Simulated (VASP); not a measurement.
ZnO: band gap against strain

ZnO (wurtzite, P6_3mc, 11.857 Å³/atom and stress up to 0.19 GPa in the relaxed cell, c along z) under a strain ε along a direction in the basal plane (axis x), the other axes held. PBEsol in VASP (plane waves, PAW), 600 eV, 12×12×6 Γ-centred mesh, Gaussian smearing 0.05 eV; ions are relaxed, or left where forces stay under 0.02 eV/Å, within the symmetry of each cell. Gaps are the smallest on the run's k-mesh, which can miss an edge that lies off it, without spin-orbit coupling; in all rows the valence edge lies at Γ and the conduction edge at Γ.

Here s stands for strain and Eg for gap.

| strain (%) | gap (eV) |
|---|---|
| -3.00 | ? |
| -1.50 | 0.675 |
| -1.00 | 0.678 |
| -0.50 | 0.680 |
| 0.00 | 0.682 |

Fit Eg of the 4 rows that show it with a straight line. Means: s -0.75000, Eg 0.6788. About the means, the sum of products is 0.0057500 and the sum of squares of s is 1.2500; the slope is their ratio. Least squares gives Eg = 0.6822 + 0.00460·s. Residuals (row less fit): -0.0003, 0.0004, 0.0001, -0.0002; standard error 0.0004 (degrees of freedom: 2). Over these rows the gap moves by 0.46 ± 0.03 eV per unit strain.

Problem. Estimate the missing Eg (s = -3.00); what did the run itself give?

Solution. Eg = 0.6822 + 0.00460 × (-3.0) = 0.6684 eV. The calculation gives 0.670 eV, 0.0016 eV above the prediction (13.3 % of the range of Eg in the table). The row lies outside the fitted rows, so this is an extrapolation. The scatter of the fitted rows lies at the last printed digit.

Rows are the converged runs of the series near zero and its far end; series whose fitted rows scatter by over a few per cent of the range, as at a crossing or softening among them, aren't shown in this form, nor equations of state whose B0' disagrees with the runs' pressures. Most that stay on the fit to the last digits aren't either.
